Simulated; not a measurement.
In a bare Na wire along [100], 9 atoms a period, spin-degenerate bands cross the Fermi level 6 times between Γ and the zone edge.

Calculation: PBE (plane waves to 420 eV, PAW). Mesh 1×1×16. No spin polarisation. It repeats along c; a and b span vacuum. An idealised model, cut from bcc Na and then relaxed, with a period of 3.88 Å, shorter than in the bulk. Its symmetry and the number of atoms a period were held, so it need not be a minimum against all distortions.

Task: What are the conductance and the two-terminal resistance of a perfect, endless piece?

Result: Each crossing on the half of the zone with k > 0 has a partner at −k, so it gives one mode in each direction. Counting spin there are 12 modes, each carrying e²/h = 38.74 μS. G = 12 × 38.74 = 464.9 μS and R = 1/G = 2.15 kΩ, whatever the length. Scattering by phonons, roughness and contacts can only raise R.
